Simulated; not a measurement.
Junctions of SrTiO3 and KTaO3 (001), cubic perovskite type (untilted, as the cell's symmetry holds it, where a distortion can lie lower; ending in P4mm with a mean c/a of 1.00, so no longer cubic), 4/4 superlattices on the lattice of KTaO3 with an added in-plane strain; offsets are KTaO3 less SrTiO3, HSE06 edges on the PBE line-up. Strains without a usable line-up are left out.

Values marked by level come from PBE (plane waves to 420 eV, PAW); HSE06 (plane waves to 420 eV, PAW). Geometries and values that name no level are of the first. Spin–orbit coupling is left out; the runs are not spin-polarised. HSE06 ran on meshes of its own (5×5×5); its edges and gaps are taken over the mesh and over extra points off it, mostly where PBE has its edges.

| lattice | added strain (%) | conduction offset (eV) |
|---|---|---|
| KTaO3 | -2 | -0.01 |
| KTaO3 | -1 | -0.04 |
| KTaO3 | 0 | -0.04 |
| KTaO3 | 1 | -0.05 |
| KTaO3 | 2 | -0.05 |

Does y = a + b x describe these rows, with x the second column and y the third?

The values span 0.04 only, too little against their rounding to fit.
